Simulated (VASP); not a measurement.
**BAs: stress against strain**

BAs (zinc blende, F-43m, 13.966 Å³/atom and stress up to 0.01 GPa in the relaxed cell, cube axes along x, y and z) under a strain ε along a cube axis (axis z), the other axes held. PBE in VASP (plane waves, PAW), 600 eV, 12×12×12 Γ-centred mesh, Gaussian smearing 0.05 eV; ions are relaxed, or left where forces stay under 0.02 eV/Å, within the symmetry of each cell. Stress is positive for a compressed cell.

Here s stands for strain and y for stress zz.

```
strain (%)  stress zz (GPa)
----------  ---------------
-3.00                     ?
-1.50                  4.07
-1.00                  2.69
-0.50                  1.34
0.00                   0.00
0.50                  -1.33
1.00                  -2.63
1.50                  -3.92
```

Fit y of the 7 rows that show it with a straight line. Means: s 0, y 0.031. About the means, the sum of products is -18.640 and the sum of squares of s is 7.0000; the slope is their ratio. Least squares gives y = 0.031 - 2.6629·s. Residuals (row less fit): 0.045, -0.004, -0.022, -0.031, -0.030, 0.002, 0.043; standard error 0.035 (degrees of freedom: 5). The slope gives the elastic constant C11 = 266 ± 1 GPa (± standard error of the fit, which holds the terms cut off).

### Question
What does the fit predict for y at s = -3.00, and how far is the calculated value from it?

### Answer
y = 0.031 - 2.6629 × (-3.0) = 8.020 GPa. The calculation gives 8.28 GPa, 0.260 GPa above the prediction (2.1 % of the range of y in the table). The row lies outside the fitted rows, so this is an extrapolation. From the scatter of the fitted rows alone, a prediction at this place has a standard error of 0.055 GPa, so the miss is 4.7 times that.

A polynomial of degree 2 through the 12 other runs of the series gives 8.28 there, so most of the miss is curvature that the fit leaves out. Rows are the converged runs of the series near zero and its far end, less any whose ions stayed unrelaxed beside relaxed ones; series whose fitted rows scatter by over a few per cent of the range, as at a crossing or softening among them, aren't shown in this form. Most that stay on the fit to the last digits aren't either.
